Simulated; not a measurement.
Consider Mg2Si (space group Fm-3m, No. 225).

```cif
data_Mg8Si4
_chemical_formula_sum 'Si4 Mg8'
_space_group_name_H-M_alt 'Fm-3m'
_space_group_IT_number 225
_space_group_name_Hall '-F 4 2 3'
_cell_length_a 6.33789
_cell_length_b 6.33789
_cell_length_c 6.33789
_cell_angle_alpha 90.000
_cell_angle_beta 90.000
_cell_angle_gamma 90.000
loop_
_atom_site_label
_atom_site_type_symbol
_atom_site_symmetry_multiplicity
_atom_site_Wyckoff_symbol
_atom_site_fract_x
_atom_site_fract_y
_atom_site_fract_z
_atom_site_occupancy
Si1 Si 4 a 0.00000 0.00000 0.00000 1
Mg1 Mg 8 c 0.25000 0.25000 0.25000 1
```
(The calculation used a cell of 3 atoms; values per cell refer to that cell.)

Levels (PAW): r2SCAN (500 eV, without spin-orbit coupling); HSE06 (420 eV, scalar-relativistic without spin-orbit coupling).

The geometry is relaxed with r2SCAN.

- r2SCAN band gap = 0.45 eV

With HSE06 at the same geometry, the band gap goes up by 0.116 eV to 0.56 eV.

Single points use the geometry relaxed with r2SCAN. HSE06 gaps are upper bounds (no full band path). Stability against distortions was not tested.
